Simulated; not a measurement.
The starting structures come from a database of crystals and need not be the phases stable at ambient conditions.

By PBEsol, the system below comes out a metal.

A figure of merit of an interconnect metal is its ballistic conductance per area.

Consider the following.

```yaml
crystal:
  lattice:
    - [3.01016, 0.00000, 0.00000]
    - [-1.50508, 2.60687, 0.00000]
    - [0.00000, 0.00000, 18.25150]
  atoms:
    - { symbol: Ti, position: [0.66667, 0.33333, 0.37260] }
    - { symbol: Ti, position: [0.33333, 0.66667, 0.62740] }
    - { symbol: Ti, position: [0.33333, 0.66667, 0.87260] }
    - { symbol: Ti, position: [0.66667, 0.33333, 0.12740] }
    - { symbol: Ti, position: [0.00000, 0.00000, 0.50000] }
    - { symbol: Ti, position: [0.00000, 0.00000, 0.00000] }
    - { symbol: Al, position: [0.00000, 0.00000, 0.75000] }
    - { symbol: Al, position: [0.00000, 0.00000, 0.25000] }
    - { symbol: C, position: [0.33333, 0.66667, 0.43054] }
    - { symbol: C, position: [0.66667, 0.33333, 0.56946] }
    - { symbol: C, position: [0.66667, 0.33333, 0.93054] }
    - { symbol: C, position: [0.33333, 0.66667, 0.06946] }
```

Space group of this cell: P6_3/mmc. The cell is strained (all lengths scaled by 0.98); by PBEsol its mean pressure is 8.1 GPa.

The current flows along the normal of the first two printed cell vectors, the (001) plane of the conventional cell. No spin-orbit coupling; the value is a mean over 0.1 eV about the Fermi level.

Problem. Give the ballistic conductance per area that PBEsol yields.

Solution. 0.18 × 10¹⁵ S/m² for both spins.
